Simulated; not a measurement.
The structure below was relaxed with r2SCAN+rVV10/PAW, no spin-orbit coupling, earlier PAW set.

```xyz
3
Lattice="3.3019 0.0000 0.0000 -1.6509 2.8595 0.0000 0.0000 0.0000 7.1612" Properties=species:S:1:pos:R:3 pbc="T T T"
Se     1.6509     0.9532     1.9228
Mo     0.0000     1.9063     3.5806
Se     1.6509     0.9532     5.2384
```

Task: Find the space group and the Wyckoff positions.

Result: Space group P-6m2 (No. 187); a = 3.3019 Å, b = 3.3019 Å, c = 7.1612 Å, α = 90.00°, β = 90.00°, γ = 120.00°

```tsv
atom	site	symmetry	x	y	z
Se	2i	3m.	0.6667	0.3333	0.2685
Mo	1d	-6m2	0.3333	0.6667	0.5000
```

Task: Describe the coordination.

Result: The crystal has 3 atoms in its conventional cell. Conventional cell: a = b = 3.302 Å, c = 7.161 Å, α = β = 90.00°, γ = 120.00°. Se sees 3 Mo at 2.526 Å (trigonal pyramidal). Mo has 6 Se at 2.526 Å (trigonal prismatic). (Neighbours: up to the widest gap in distance over summed covalent radii, below 1.35, at either atom; cation-cation and far metal-metal contacts left out.)

Stability against distortions was not tested. The cell was made from MoSe₂ in the 2H-MoS2 type structure (space group P6_3/mmc, No. 194; layered, stacked along the Cartesian z axis) by this change: the layers are restacked (one layer a cell, next layer not shifted, start P-6m2; a/√3 is a third of the long diagonal of a hexagonal layer's cell, and shifts in brackets are in units of the in-plane vectors) and relaxed.
